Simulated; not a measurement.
Functionals compared on NH2 on the 1x1 (10-10) surface of wurtzite ZnO (cut with top plane O + Zn), one in a 2x1 cell, started at the site 'bridge Zn-Zn (span 3.3 Å) #2', in the program (plane waves, PAW). The structure was relaxed with PBE; the other rows are single points on it, each with its references at the same level. Cutoff 420 eV (500 eV for r2SCAN). The points keep PBE's geometry, so the relaxation of a polaron and the settling of charge on one site are left out.

Set-up: 35 atoms, 9.4 Å thick at the start under the adsorbate (thin: gaps and levels are the slab's own); mesh 3x4x1; 0.01 eV smearing; dipole correction on; 16 atoms held, the rest relaxed; no symmetry held; spin-polarised, ending with about 1.0 μB a cell, a value that depends on the mesh; orders that need a larger cell were not tried, no spin-orbit, no U, no dispersion correction. Its gap by band count is narrow, 0.07 eV on this mesh, and the smearing reaches across it. At the end it is bonded to Zn. In PBE it is, or lies within 0.03 eV of, the lowest of the starts that converged. These notes are the PBE run's. RPBE: The program's check for a lower electronic state was not made. r2SCAN: The program's check for a lower electronic state was not made. Adsorption energies are against NH3(g) − ½ H2(g). A negative adsorption energy means that the adsorbate is more stable on the surface than in its reference.

```json
[
 {"functional": "PBE", "adsorption energy (eV)": "1.46", "rough cost of the single point": "–"},
 {"functional": "RPBE", "adsorption energy (eV)": "(withheld)", "rough cost of the single point": "around 4 core-minutes (rough)"},
 {"functional": "r2SCAN", "adsorption energy (eV)": "1.33", "rough cost of the single point": "very roughly 9 core-minutes"}
]
```

Problem. What belongs in the gaps?

Solution. 
- RPBE, adsorption energy (eV): 1.53

The program is a first-principles code.
